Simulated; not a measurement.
**Corundum In2O3 (high-pressure phase)**

These are PBE-D3(BJ) (plane waves, PAW) values and carry that method's errors.

Numerical settings: plane-wave cutoff 500 eV, scalar-relativistic PAW data made under PBE.

Cell (relaxed at this level):

```
CELL_PARAMETERS angstrom
      2.77500     1.60215     4.87500
     -2.77500     1.60215     4.87500
      0.00000    -3.20429     4.87500
ATOMIC_POSITIONS crystal
  In 0.64240 0.64240 0.64240
  In 0.35760 0.35760 0.35760
  In 0.85760 0.85760 0.85760
  In 0.14240 0.14240 0.14240
  O  0.04633 0.75000 0.45367
  O  0.95367 0.25000 0.54633
  O  0.45367 0.04633 0.75000
  O  0.54633 0.95367 0.25000
  O  0.75000 0.45367 0.04633
  O  0.25000 0.54633 0.95367
```

```yaml
volume_per_atom: 13.00 Å³/atom
equilibrium_lattice_constant_a: 5.550 Å
lattice_parameter_c: 14.625 Å
```

Spin–orbit coupling is not included.

Computed values are for the static lattice.

The program is a code for electronic structure.
